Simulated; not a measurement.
# CsPbCl3 with two functionals, biaxial strain −4.69 %, plane normal [001], relaxed out of plane

Take CsPbCl3 in the cubic perovskite structure (space group Pm-3m, No. 221; a = 5.7357 Å) as the base. Axes: x, y, z lie along the cube axes.

(Cell as relaxed with PBE.)

Levels (PAW, earlier PAW set): PBE (420 eV, no spin-orbit coupling); PBEsol (420 eV, no spin-orbit coupling).

Each level relaxes its own structure.

| base | PBE | PBEsol |
|---|---|---|
| volume per atom | 37.74 Å³ | 35.48 Å³ |
| lattice parameter a | 5.736 Å | 5.619 Å |
| band gap | 2.22 eV | 1.84 eV |

One thing is altered: biaxial strain −4.69 %, plane normal [001], relaxed out of plane (Cartesian); in-plane vectors clamped, the third vector and the atoms free.

```tsv
quantity	PBE	PBEsol
band gap	1.53 eV	1.05 eV
pressure (mean of the normal stresses, compression positive)	2.32 GPa	2.76 GPa
out-of-plane strain	+1.78 %	+1.44 %
shortest interatomic distance	2.733 Å	2.678 Å
```

PBE's band gap lies 0.48 eV above PBEsol's; PBE's pressure lies 0.44 GPa below PBEsol's; PBE's out-of-plane strain lies 0.331 % above PBEsol's; PBE's shortest interatomic distance lies 0.0557 Å above PBEsol's (2.1 %). Neither level is exact; PBEsol is the comparison here, not a measurement.

Spin-orbit coupling, missing from the scalar runs, can matter with Pb. Whether these cells are dynamically stable was not tested. Many cubic perovskites are stable only at high temperature; tilts and polar distortions were not tested. This is not the structure that CsPbCl3 has at room temperature and ambient pressure.
